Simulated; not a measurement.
# CdTe under load (space group P6_3mc): band-edge transport data

Here is the system:

```yaml
crystal:
  lattice:
    - [4.43061, 0.00000, 0.00000]
    - [-2.21531, 3.83702, 0.00000]
    - [0.00000, 0.00000, 7.30030]
  atoms:
    - { symbol: Cd, position: [0.33333, 0.66667, 0.00104] }
    - { symbol: Cd, position: [0.66667, 0.33333, 0.50104] }
    - { symbol: Te, position: [0.33333, 0.66667, 0.37396] }
    - { symbol: Te, position: [0.66667, 0.33333, 0.87396] }
```

Method: PBEsol with spin-orbit coupling, rigid bands (plane waves, PAW). Condition of this run: hydrostatic pressure 5 GPa (the target of the relaxation). Geometry: cell and atoms relaxed with PBEsol, then loaded as said.

```json
{
 "band_gap": "0.70 eV",
 "electron conductivity mass (300 K, dilute)": "0.082 (x), 0.082 (y), 0.071 (z) mₑ",
 "hole conductivity mass (300 K, dilute)": "0.37 (x), 0.37 (y), 0.92 (z) mₑ",
 "effective density of states N_c (300 K)": "5.0e17 cm⁻³",
 "effective density of states N_v (300 K)": "6.9e18 cm⁻³",
 "density_of_states_mass_electrons": "0.073 mₑ",
 "density_of_states_mass_holes": "0.42 mₑ",
 "Seebeck coefficient, n-type 1e19 cm⁻³, 300 K": "-53 μV/K",
 "Seebeck coefficient, p-type 1e19 cm⁻³, 300 K": "229 μV/K",
 "best p-type power factor at 300 K for τ = 10 fs (best axis; densities from 1e16 to 1e21 cm⁻³ tried, whether or not they can be reached)": "5.0 μW/(cm·K²) at 1e20 cm⁻³"
}
```

Rigid bands; masses and Seebeck coefficients take one relaxation time τ for all states and one kind of carrier; polarons and phonon drag are left out.

CdTe under load (space group P6_3mc) is not the form stable at room temperature and pressure; it is a metastable, high-pressure, high- or low-temperature or hypothetical form.
